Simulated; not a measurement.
A structure of GaSe on GaSe (facing Se atop Se, which symmetry holds and which is mostly a maximum against sliding) off equilibrium:

```xyz
8
Lattice="3.7709 0.0000 0.0000 -1.8855 3.2657 0.0000 0.0000 0.0000 30.9000" Properties=species:S:1:pos:R:3 pbc="T T T"
Se     1.8855     1.0886     9.0000
Ga     0.0000     2.1771    10.1700
Ga     0.0000     2.1771    12.6300
Se     1.8855     1.0886    13.8000
Se     1.8855     1.0886    17.1000
Ga     0.0000     0.0000    18.2700
Ga     0.0000     0.0000    20.7300
Se     1.8855     1.0886    21.9000
```

The numbers are results of PBE+D3(BJ) (plane waves to 420 eV, PAW), not measurements. Scalar-relativistic, without spin–orbit coupling. Its k-point mesh 9×9×1, Fermi–Dirac width 0.01 eV. A dipole correction is on.

**Question.** What forces act on the atoms (eV/Å, in the order given)?

**Answer.** 
| atom | Fx | Fy | Fz |
|---|---|---|---|
| Se1 | 0.000 | 0.000 | -0.079 |
| Ga2 | 0.000 | 0.000 | 0.170 |
| Ga3 | 0.000 | 0.000 | -0.247 |
| Se4 | 0.000 | 0.000 | -0.219 |
| Se5 | 0.000 | 0.000 | 0.218 |
| Ga6 | 0.000 | 0.000 | 0.247 |
| Ga7 | 0.000 | 0.000 | -0.170 |
| Se8 | 0.000 | 0.000 | 0.078 |
